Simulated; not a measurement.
Base system: Ta2C (space group P4/nmm, No. 129; a = 3.495 Å, c = 6.467 Å; a hypothetical phase, not in the database extracts checked). Axes: x, y, z lie along a, b, c of the conventional cell.

Structures relaxed with plane-wave PAW DFT at the PBE-D3(BJ) level (unnamed code 420 eV), without spin-orbit coupling.

Base:

Simulated powder pattern, Cu Kα, λ = 1.54184 Å (kinematic, ideal powder, no thermal factors, no anomalous dispersion; the 8 strongest lines at most, above 2 %, up to 2θ = 90°):

```csv
2θ (°),I/Imax (%),hkl
29.04,35,(101)
37.91,37,(102)
39.01,100,(111)
41.91,24,(003)
46.23,29,(112)
52.35,32,(200)
69.20,22,(203)
69.47,26,(114)
```

After one change:

Simulated powder pattern, Cu Kα, λ = 1.54184 Å (kinematic, ideal powder, no thermal factors, no anomalous dispersion; the 8 strongest lines at most, above 2 %, up to 2θ = 90°):

```tsv
2θ (°)	I/Imax (%)
28.69	18
29.04	17
37.63	18
37.91	18
38.75	100
41.91	24
46.00	28
69.29	25
```

### Question
Name the change that was made.
(A) uniaxial strain ε_xx = +1.54 %
(B) uniaxial stress, 0.5 GPa compression along x
(C) tensor shear ε_yz = −3.19 %
(D) biaxial strain −0.68 %, plane normal [001], relaxed out of plane

### Answer
A, uniaxial strain ε_xx = +1.54 %. Its volume per atom is 13.37 Å³ against 13.17 Å³, and its space group is Pmmn (No. 59).

The tetragonal base is held by its symmetry and isn't a minimum: under the small stress of option B it distorts strongly, to an orthorhombic cell (a = 3.266 Å, b = 3.759 Å) of lower energy. The final runs are not spin-polarised. The program warned that a D3 coordination switch lies within reach, so dispersion energies are less smooth here.
